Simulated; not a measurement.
Structure of amorphous Al28O42C (periodic cell):

```xyz
71
Lattice="9.1797 0.0000 0.0000 0.0000 9.1797 0.0000 0.0000 0.0000 9.1797" Properties=species:S:1:pos:R:3 pbc="T T T"
Al     4.2121     7.7955     5.6896
Al     5.6617     6.1307     3.0806
Al     5.3111     2.7055     2.4972
Al     4.1708     0.2814     1.3184
Al     0.2463     5.5897     6.0878
Al     8.1496     4.7657     9.0950
Al     4.1303     2.4579     8.4457
Al     2.8991     1.4002     4.2465
Al     6.8046     0.9684     3.6935
Al     6.0867     0.1839     7.4988
Al     2.9271     7.2815     3.2193
Al     1.5132     4.2474     3.9392
Al     5.9825     5.4683     6.8831
Al     3.3948     4.3674     5.8701
Al     5.8405     2.5450     5.7392
Al     2.0023     2.0069     1.4238
Al     7.5023     7.4436     5.1209
Al     0.5590     8.6676     4.4342
Al     5.4026     4.8646     0.7768
Al     1.3795     3.5581     7.9948
Al     6.6564     8.3127     0.9074
Al     0.9024     8.1288     1.0819
Al     2.2725     5.2118     1.1961
Al     8.7969     1.4048     8.9309
Al     3.9838     7.1424     8.8462
Al     8.4785     6.1883     2.0842
Al     0.0177     2.1900     5.7696
Al     8.6238     3.3450     2.2732
O      8.4200     3.0283     0.4590
O      1.9110     3.5811     0.5274
O      1.0630     2.7207     2.8103
O      8.2748     7.8535     1.3454
O      5.1900     8.5664     8.8914
O      3.0651     3.4819     7.4031
O      2.8118     8.4831     6.7559
O      1.1651     1.0725     4.9417
O      5.3411     4.4791     2.5972
O      7.1826     2.4477     2.7754
O      9.1434     4.8735     3.0770
O      0.7258     0.7985     1.0039
O      1.2433     7.9787     2.9792
O      0.1296     7.3466     5.5295
O      4.4563     6.7010     4.2177
O      6.4528     4.8399     8.4553
O      5.0948     3.0125     0.6649
O      7.9844     8.9754     4.1631
O      3.4614     1.6048     2.4872
O      3.2084     1.2345     0.1044
O      7.4587     1.9157     5.6226
O      5.2407     1.8259     4.2259
O      2.5862     5.4249     2.9066
O      5.7867     6.6780     1.3341
O      7.2501     6.5759     3.5606
O      5.2158     1.7190     7.2083
O      0.4827     2.0796     7.5114
O      7.4766     5.9585     6.1809
O      0.3092     3.8591     5.3684
O      7.4594     0.3088     8.5996
O      5.8490     0.2811     2.1077
O      2.0882     5.5160     5.5524
O      1.2957     8.3193     8.3683
O      5.2198     4.1934     5.8889
O      3.3520     8.8204     4.3688
O      4.5881     6.5378     7.0779
O      3.3164     7.9117     1.4969
O      3.7682     5.4686     0.2548
O      0.2620     4.9314     7.8079
O      6.0120     8.4329     5.9634
O      2.9262     3.1567     4.6551
O      0.9546     6.3141     0.9560
C      2.4610     8.0459     7.9321
```

Calculation: PBE, scalar-relativistic without spin-orbit coupling (plane waves to 420 eV, PAW).

A CHGNet melt-quench gave the starting glass, which DFT then relaxed. O atoms were pushed apart under 1.9 Å during the dynamics, to hinder bonds among them. The hot cell started wider than the set density and was brought back towards it in steps. It is the lowest in DFT energy of 2 quenches. It is a model cell: composition and starting density were chosen by hand, and all elements were melted together. No dispersion term was used. Its density started from a set value of 3.09 and ended at 3.09 g/cm³. The simulated quench (nominally 340 K/ps over its main leg) is rapid and tends to freeze in more defects than a deposited or slowly cooled glass has. Values belong to this one cell and scatter from quench to quench. The volume was held where the preparation left it, at a PBE pressure of 2.0 GPa. Stress components on the final sampling reach 2.4 GPa. On a 2×2×2 Γ-centred mesh force components of up to 0.32 eV/Å stay, since the relaxation ran on the zone centre alone.

Bonds are counted up to Al-Al 2.66 Å, Al-O 2.26 Å, Al-C 2.17 Å, O-O 1.58 Å, O-C 1.70 Å, C-C 1.78 Å. Two cations that share two anions don't count as bonded, nor two that share one unless they lie closer than Al-Al 2.59 Å, Al-C 2.11 Å, C-C 1.63 Å.

Task: Give the coordination numbers, mean bond lengths and angles.

Result: 
```yaml
Mean coordination of Al: 4.54 (14 with 4, 13 with 5, 1 with 6)
Mean coordination of O: 3.00 (2 with 2, 38 with 3, 2 with 4)
Mean coordination of C: 3.00 (1 with 3)
Mean Al-O bond: 1.849 Å (spread 0.092 Å, 124 counted)
Mean Al-Al close contact: 2.615 Å (spread 0.000 Å, 1 counted)
Mean O-C bond: 1.288 Å (spread 0.015 Å, 2 counted)
Bond angle at Al: mean 107.6°, spread 22.9°
Bond angle at O: mean 116.2°, spread 17.0°
```

Task: List the pairs of like atoms that count as bonded by the rules above.

Result: Al6-Al26 (2.61 Å).
